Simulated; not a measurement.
Here is the system:

```xyz
2
Lattice="-0.0192 2.7200 2.7200 2.7200 -0.0192 2.7200 2.7200 2.7200 -0.0192" Properties=species:S:1:pos:R:3 pbc="T T T"
Ga    -0.0027    -0.0027    -0.0027
P      1.3579     1.3579     1.3579
```

All values below come from PBE with spin-orbit coupling, rigid bands (plane waves, PAW). Condition of this run: biaxial stress in (111) of -1.4 GPa (compression positive) (the target of the relaxation). How the cell was made: cell and atoms relaxed with PBEsol, then loaded as said.

Task: What conductivity effective mass do dilute electrons have at 300 K, with σ averaged over directions?

Result: 0.28 mₑ.

Task: Predict the hole conductivity mass (n e² τ/σ) at 300 K, with σ averaged over directions.

Result: 0.40 mₑ. Under this stress both masses depend on direction: holes are lighter along [111] than across it, electrons heavier.

Task: And the band gap?

Result: 1.49 eV at this level; semilocal functionals usually fall short of the measured gap.

Rigid bands, one relaxation time for all states, no polarons. Geometry: cell and atoms relaxed with PBEsol.
